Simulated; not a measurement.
We look at the energy of configuration A over configuration B. The value is E(A) − E(B).

Cell A: a slab of Si (diamond, Fd-3m) cut along (100), 33 atoms, square cell of 7.74 Å (59.8 Å²), symmetry Pmm2 within 0.02 Å, 9.5 Å thick under 16 Å of vacuum, in-plane vectors held at the crystal's; planes from bottom to top: H8 | Si4 × 5 | Si2 × 2 | Br, its two faces unlike (dipole correction applied); added, foreign or displaced atoms, above the top plane and below the bottom plane: Si2Br bound through Si to 2 Si at 2.33 Å; Si2 bound through Si to 2 Si at 2.35 Å; eight times H bound to 1 Si at 1.48 Å; spin state with PBE: parallel moments, net moment 1.0 μB a cell, k-point mesh 3×3×1.
```xyz
33
Lattice="7.7357 0.0000 0.0000 0.0000 7.7357 0.0000 0.0000 0.0000 25.4980" Properties=species:S:1:pos:R:3 pbc="T T T"
Si     0.0104    -0.0718     8.9448
Si     0.0104     3.9396     8.9448
Si     3.8575    -0.0718     8.9448
Si     3.8575     3.9396     8.9448
Si     1.9339    -0.0810    10.2982
Si     1.9339     3.9489    10.2982
Si     5.8018    -0.0710    10.2637
Si     5.8018     3.9389    10.2637
Si     1.9339     1.9339    11.5332
Si     1.9339     5.8018    11.7864
Si     5.8018     1.9339    11.5065
Si     5.8018     5.8018    11.7262
Si    -0.0123     1.9339    12.8597
Si    -0.0286     5.8018    13.1435
Si     3.8801     1.9339    12.8597
Si     3.8964     5.8018    13.1435
Si    -0.1514     0.0973    14.3630
Si    -0.1514     3.7706    14.3630
Si     4.0192     0.0973    14.3630
Si     4.0192     3.7706    14.3630
Si     1.9339     0.7782    15.1526
Si     1.9339     3.0897    15.1526
Si     5.8018     0.7513    15.7398
Si     5.8018     3.1166    15.7398
H      0.0304     1.1748     8.1489
H      0.0066     6.6263     7.8910
H      0.0066     4.9773     7.8910
H      0.0304     2.6931     8.1489
H      3.8374     1.1748     8.1489
H      3.8612     6.6263     7.8910
H      3.8612     4.9773     7.8910
H      3.8374     2.6931     8.1489
Br     1.9339     1.9339    17.4135
```

Cell B: a slab of Si (diamond, Fd-3m) cut along (100), 33 atoms, square cell of 7.74 Å (59.8 Å²), symmetry Pm within 0.02 Å, 10.1 Å thick under 15 Å of vacuum, in-plane vectors held at the crystal's; planes from bottom to top: H4 | Si4H4 | Si4 × 5 | Br, its two faces unlike (dipole correction applied); added, foreign or displaced atoms, above the top plane and below the bottom plane and within the planes: Si2Br bound through Si to 2 Si at 2.36 Å; Si2 bound through Si to 2 Si at 2.31 Å; eight times H bound to 1 Si at 1.50 Å; spin state with PBE: net moment 0.3 μB a cell, k-point mesh 3×3×1.
```yaml
crystal:
  lattice:
    - [7.73573, 0.00000, 0.00000]
    - [0.00000, 7.73573, 0.00000]
    - [0.00000, 0.00000, 25.33690]
  atoms:
    - { symbol: Si, position: [0.99911, 0.98347, 0.35234] }
    - { symbol: Si, position: [0.99856, 0.49245, 0.35260] }
    - { symbol: Si, position: [0.50089, 0.98347, 0.35234] }
    - { symbol: Si, position: [0.50144, 0.49245, 0.35260] }
    - { symbol: Si, position: [0.25000, 0.03212, 0.40212] }
    - { symbol: Si, position: [0.25000, 0.54266, 0.40188] }
    - { symbol: Si, position: [0.75000, 0.02631, 0.40377] }
    - { symbol: Si, position: [0.75000, 0.53780, 0.40393] }
    - { symbol: Si, position: [0.25000, 0.28747, 0.45238] }
    - { symbol: Si, position: [0.25000, 0.78691, 0.45901] }
    - { symbol: Si, position: [0.75000, 0.28157, 0.45411] }
    - { symbol: Si, position: [0.75000, 0.78144, 0.46117] }
    - { symbol: Si, position: [0.00138, 0.27856, 0.50580] }
    - { symbol: Si, position: [0.00313, 0.77797, 0.51515] }
    - { symbol: Si, position: [0.49862, 0.27856, 0.50580] }
    - { symbol: Si, position: [0.49687, 0.77797, 0.51515] }
    - { symbol: Si, position: [0.00539, 0.04008, 0.56403] }
    - { symbol: Si, position: [0.01956, 0.51801, 0.56509] }
    - { symbol: Si, position: [0.49461, 0.04008, 0.56403] }
    - { symbol: Si, position: [0.48044, 0.51801, 0.56509] }
    - { symbol: Si, position: [0.25000, 0.12979, 0.61282] }
    - { symbol: Si, position: [0.25000, 0.44271, 0.62253] }
    - { symbol: Si, position: [0.75000, 0.12550, 0.60485] }
    - { symbol: Si, position: [0.75000, 0.41830, 0.59049] }
    - { symbol: H, position: [0.99499, 0.06293, 0.29850] }
    - { symbol: H, position: [0.00196, 0.79216, 0.34265] }
    - { symbol: H, position: [0.99380, 0.55795, 0.29702] }
    - { symbol: H, position: [0.99990, 0.29868, 0.34758] }
    - { symbol: H, position: [0.50501, 0.06293, 0.29850] }
    - { symbol: H, position: [0.49804, 0.79216, 0.34265] }
    - { symbol: H, position: [0.50620, 0.55795, 0.29702] }
    - { symbol: H, position: [0.50010, 0.29868, 0.34758] }
    - { symbol: Br, position: [0.25000, 0.00458, 0.69380] }
```

Computed with an electronic-structure code (plane waves, PAW), the program's default PAW set, cutoff 420 eV. The structures are at rest with PBE, within the held lattices. Neutral cells; Fermi-Dirac smearing of at most 0.05 eV in the solids, energies taken to zero width. Larger cells are relaxed from a start prepared with the learned potential CHGNet, on a coarser mesh till forces fall under 0.03 eV/Å, which some starts already meet. A dispersion term (D3(BJ), or D4 for r2SCAN) was computed beside these levels and is taken off wherever the name lacks it. Space groups of crystals are read within 0.01 Å. Static lattices, no vibrational contributions. No structure search was made; lower ones may exist. No search over spin orders was made beyond those shown. Values are for these cell sizes. Cell A has symmetry Pmm2 within 0.02 Å and got no random move, so less symmetric positions, which may lie lower, weren't tried. Cell B has symmetry Pm within 0.02 Å and got no random move, so less symmetric positions, which may lie lower, weren't tried.

### Question
What is the computed value (PBE)?

### Answer
1.15 eV for A less B, so B lies lower.

The program is an electronic-structure code.
